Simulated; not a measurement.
For HfSi (model structure, started from the rocksalt type, Fm-3m, No. 225, 2 atoms in the cell), PBEsol (plane waves, PAW) gives:

| Quantity | Value |
|---|---|
| equilibrium lattice constant a | 5.296 Å |
| enthalpy of formation | -0.603 eV/atom |

**Question.** What does r²SCAN (PAW) give for the same quantities?

**Answer.** 
- lattice constant a: 5.345 Å (grows by 0.9 %)
- formation enthalpy: -0.605 eV/atom (moves by -0.002 eV/atom)

Changes are worked out from the printed values.

Unless a cell is named, each level is at its own relaxed cell (PBEsol 18.57, r²SCAN 19.09 Å³/atom).

Levels without +SOC leave out spin–orbit coupling, which shifts energies and cells of such heavy elements.

The program's density-functional and Hartree–Fock values are scalar-relativistic unless marked +SOC, with PAW data made under PBE.

A model structure was made by putting elements into a prototype or built by hand; it is no filed structure, need not be a known phase, and can be a saddle point held by its symmetry.
